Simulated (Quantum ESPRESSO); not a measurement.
# A self-consistent single point of a (001) slab of HfGeTe (cut from a parent of space group no. 129; 6 atoms in the cell) with Quantum ESPRESSO

Computed with PBEsol, PSlibrary ultrasoft (PBE) pseudopotentials (plane waves; Quantum ESPRESSO 7.5).

Input as run:

```fortran
&control
   calculation = 'scf'
   prefix = 'hfgete'
   outdir = './tmp'
   pseudo_dir = './'
   verbosity = 'high'
   tprnfor = .true.
   tstress = .true.
/
&system
   ibrav = 6
   celldm(1) = 7.0756051524
   celldm(3) = 5.585954352929
   nat = 6
   ntyp = 3
   ecutwfc = 55
   ecutrho = 330
   occupations = 'smearing'
   smearing = 'gauss'
   degauss = 0.0073499
   input_dft = 'pbesol'
/
&electrons
   conv_thr = 1.0d-9
   mixing_beta = 0.3
   mixing_mode = 'local-TF'
/
ATOMIC_SPECIES
Hf   178.4900  Hf.pbe-spn-rrkjus_psl.1.0.0.UPF
Ge    72.6300  Ge.pbe-n-rrkjus_psl.1.0.0.UPF
Te   127.6000  Te.pbe-n-rrkjus_psl.1.0.0.UPF
ATOMIC_POSITIONS crystal
Hf    0.0000000000    0.5000000000    0.3986070000
Hf    0.5000000000    0.0000000000    0.6013930000
Ge    0.0000000000    0.0000000000    0.5000000000
Ge    0.5000000000    0.5000000000    0.5000000000
Te    0.5000000000    0.0000000000    0.3346850000
Te    0.0000000000    0.5000000000    0.6653150000
K_POINTS automatic
4 4 1  0 0 0
```

The program printed (abridged):

```
     file Te.pbe-n-rrkjus_psl.1.0.0.UPF: wavefunction(s)  5S renormalized
     G-vector sticks info
     --------------------
     sticks:   dense  smooth     PW     G-vecs:    dense   smooth      PW
     Sum        1313     877    261               200477   109119   17353

     bravais-lattice index     =            6
     lattice parameter (alat)  =       7.0756  a.u.
     unit-cell volume          =    1978.7373 (a.u.)^3
     number of atoms/cell      =            6
     number of atomic types    =            3
     number of electrons       =        44.00
     number of Kohn-Sham states=           26
     kinetic-energy cutoff     =      55.0000  Ry
     charge density cutoff     =     330.0000  Ry
     scf convergence threshold =      1.0E-09
     mixing beta               =       0.3000
     number of iterations used =            8  local-TF  mixing
     Exchange-correlation= PBESOL
                           (   1   4  10   8   0   0   0)

     crystal axes: (cart. coord. in units of alat)
               a(1) = (   1.000000   0.000000   0.000000 )
               a(2) = (   0.000000   1.000000   0.000000 )
               a(3) = (   0.000000   0.000000   5.585954 )

     reciprocal axes: (cart. coord. in units 2 pi/alat)
               b(1) = (  1.000000  0.000000  0.000000 )
               b(2) = (  0.000000  1.000000  0.000000 )
               b(3) = (  0.000000  0.000000  0.179020 )

     ./Hf.pbe-spn-rrkjus_psl.1.0.0.UPF
     Pseudo is Ultrasoft + core correction, Zval = 12.0
     Using radial grid of 1271 points,  6 beta functions with:
     Q(r) pseudized with 0 coefficients

     ./Ge.pbe-n-rrkjus_psl.1.0.0.UPF
     Pseudo is Ultrasoft + core correction, Zval =  4.0
     Using radial grid of 1207 points,  4 beta functions with:
     Q(r) pseudized with 0 coefficients

     ./Te.pbe-n-rrkjus_psl.1.0.0.UPF
     Pseudo is Ultrasoft + core correction, Zval =  6.0
   [... lines left out ...]
         2        Hf     tau(   2) = (  0.5000000  0.0000000  0.6013930  )
         3        Ge     tau(   3) = (  0.0000000  0.0000000  0.5000000  )
         4        Ge     tau(   4) = (  0.5000000  0.5000000  0.5000000  )
         5        Te     tau(   5) = (  0.5000000  0.0000000  0.3346850  )
         6        Te     tau(   6) = (  0.0000000  0.5000000  0.6653150  )

     number of k points=     6  Gaussian smearing, width (Ry)=  0.0073
                       cart. coord. in units 2pi/alat
        k(    1) = (   0.0000000   0.0000000   0.0000000), wk =   0.1250000
        k(    2) = (   0.0000000   0.2500000   0.0000000), wk =   0.5000000
        k(    3) = (   0.0000000  -0.5000000   0.0000000), wk =   0.2500000
        k(    4) = (   0.2500000   0.2500000   0.0000000), wk =   0.5000000
        k(    5) = (   0.2500000  -0.5000000   0.0000000), wk =   0.5000000
        k(    6) = (  -0.5000000  -0.5000000   0.0000000), wk =   0.1250000

     Dense  grid:   200477 G-vectors     FFT dimensions: (  48,  48, 240)

     Smooth grid:   109119 G-vectors     FFT dimensions: (  36,  36, 192)

     Initial potential from superposition of free atoms

     starting charge      43.9943, renormalised to      44.0000

     negative rho (up, down):  1.077E-03 0.000E+00
     Self-consistent Calculation

     iteration #  1     ecut=    55.00 Ry     beta= 0.30
     Davidson diagonalization with overlap

---- Real-time Memory Report at c_bands before calling an iterative solver
           695 MiB given to the printing process from OS
           164 MiB allocation reported by mallinfo(arena+hblkhd)
------------------
     ethr =  1.00E-02,  avg # of iterations =  2.2

     Threshold (ethr) on eigenvalues was too large:
     Diagonalizing with lowered threshold

     Davidson diagonalization with overlap

---- Real-time Memory Report at c_bands before calling an iterative solver
           753 MiB given to the printing process from OS
           174 MiB allocation reported by mallinfo(arena+hblkhd)
------------------
     ethr =  7.87E-04,  avg # of iterations =  2.7

     negative rho (up, down):  2.854E-04 0.000E+00

     total energy              =    -329.63092285 Ry
     estimated scf accuracy    <       0.38097756 Ry

     iteration #  2     ecut=    55.00 Ry     beta= 0.30
     Davidson diagonalization with overlap

   [... lines left out ...]
     estimated scf accuracy    <       0.02602091 Ry

   [... 16 blocks of this kind left out ...]

     iteration # 20     ecut=    55.00 Ry     beta= 0.30
     Davidson diagonalization with overlap

---- Real-time Memory Report at c_bands before calling an iterative solver
           804 MiB given to the printing process from OS
           218 MiB allocation reported by mallinfo(arena+hblkhd)
------------------
     ethr =  5.25E-12,  avg # of iterations =  5.8

     negative rho (up, down):  8.175E-04 0.000E+00

     total energy              =    -329.58992084 Ry
     estimated scf accuracy    <          1.6E-09 Ry

     iteration # 21     ecut=    55.00 Ry     beta= 0.30
     Davidson diagonalization with overlap

---- Real-time Memory Report at c_bands before calling an iterative solver
           804 MiB given to the printing process from OS
           218 MiB allocation reported by mallinfo(arena+hblkhd)
------------------
     ethr =  3.53E-12,  avg # of iterations =  3.0

     negative rho (up, down):  8.188E-04 0.000E+00
     End of self-consistent calculation

          k = 0.0000 0.0000 0.0000 ( 13665 PWs)   bands (ev):

   -60.1236 -60.1235 -28.8790 -28.8701 -28.7616 -28.7616 -28.7604 -28.7604
   -10.3347  -9.7570  -9.0724  -3.0117  -1.6223  -1.4358  -0.3953  -0.3953
     0.3809   0.4857   0.9509   0.9509   1.1722   1.1722   2.8410   3.4383
     4.3706   4.4482

     occupation numbers
     1.0000   1.0000   1.0000   1.0000   1.0000   1.0000   1.0000   1.0000
     1.0000   1.0000   1.0000   1.0000   1.0000   1.0000   1.0000   1.0000
     1.0000   1.0000   1.0000   1.0000   1.0000   1.0000   0.0000   0.0000
     0.0000   0.0000

          k = 0.0000 0.2500 0.0000 ( 13653 PWs)   bands (ev):

   -60.1226 -60.1225 -28.8717 -28.8655 -28.8066 -28.8060 -28.7570 -28.7562
    -9.6948  -9.3136  -8.7038  -4.3934  -2.7830  -1.5511  -0.9420  -0.7337
     0.2257   0.5966   0.7912   0.8579   1.0299   1.4692   2.8785   3.4682
     4.2507   4.4254

     occupation numbers
     1.0000   1.0000   1.0000   1.0000   1.0000   1.0000   1.0000   1.0000
     1.0000   1.0000   1.0000   1.0000   1.0000   1.0000   1.0000   1.0000
     1.0000   1.0000   1.0000   1.0000   1.0000   1.0000   0.0000   0.0000
     0.0000   0.0000

   [... 4 blocks of this kind left out ...]

     the Fermi energy is     1.9257 ev

!    total energy              =    -329.58992084 Ry
     estimated scf accuracy    <          1.3E-10 Ry
     smearing contrib. (-TS)   =      -0.00040168 Ry
     internal energy E=F+TS    =    -329.58951916 Ry

     The total energy is F=E-TS. E is the sum of the following terms:
     one-electron contribution =   -1178.01527932 Ry
     hartree contribution      =     592.93103547 Ry
     xc contribution           =    -128.38132442 Ry
     ewald contribution        =     383.87604910 Ry

     convergence has been achieved in  21 iterations

     negative rho (up, down):  8.188E-04 0.000E+00

     Forces acting on atoms (cartesian axes, Ry/au):

     atom    1 type  1   force =     0.00000000    0.00000000   -0.00054454
     atom    2 type  1   force =     0.00000000    0.00000000    0.00054454
     atom    3 type  2   force =     0.00000000    0.00000000    0.00000000
     atom    4 type  2   force =     0.00000000    0.00000000    0.00000000
     atom    5 type  3   force =     0.00000000    0.00000000    0.00666361
     atom    6 type  3   force =     0.00000000    0.00000000   -0.00666361

     Total force =     0.009455     Total SCF correction =     0.000049

     negative rho (up, down):  8.188E-04 0.000E+00
          total   stress  (Ry/bohr**3)                   (kbar)     P=      -13.04
  -0.00010997   0.00000000   0.00000000          -16.18        0.00        0.00
   0.00000000  -0.00010997   0.00000000            0.00      -16.18        0.00
   0.00000000   0.00000000  -0.00004595            0.00        0.00       -6.76

   JOB DONE.
```

The run converged in 21 iterations.

The starting cell comes from a database of computed structures (which also holds hypothetical and non-ambient phases and stackings), without a prior relaxation at this level. The slab is cut from that crystal, and its faces are unrelaxed. Its lattice was rescaled by up to half a per cent. Spin polarisation is off, though cut faces can carry moments; a gap of a slab can lie between surface states.

Cost on one core of a shared machine: roughly 4 min.
